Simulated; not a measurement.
Input:

```
Pt
1.0
    0.00000     1.93638     1.93638
    1.93638     0.00000     1.93638
    1.93638     1.93638     0.00000
Pt
1
Direct
  0.00000   0.00000   0.00000
```

No spin polarisation.

The values are results of Kohn–Sham DFT with the PBE functional, run with PAW and 420 eV plane waves, no spin-orbit coupling, not measurements. Γ-centred 28×28×28 mesh, Fermi–Dirac width 0.1 eV.

What pressure does the calculation give?

23.0 GPa.

Predict the band gap.

Zero.

Predict the space group.

Fm-3m (No. 225).

The cells carry an imposed strain or load. Whether these cells are dynamically stable was not tested. All final runs are without spin polarisation. The cell was made from Pt in the fcc (Cu type) structure (space group Fm-3m, No. 225) by this change: isotropic strain −2.50 %.
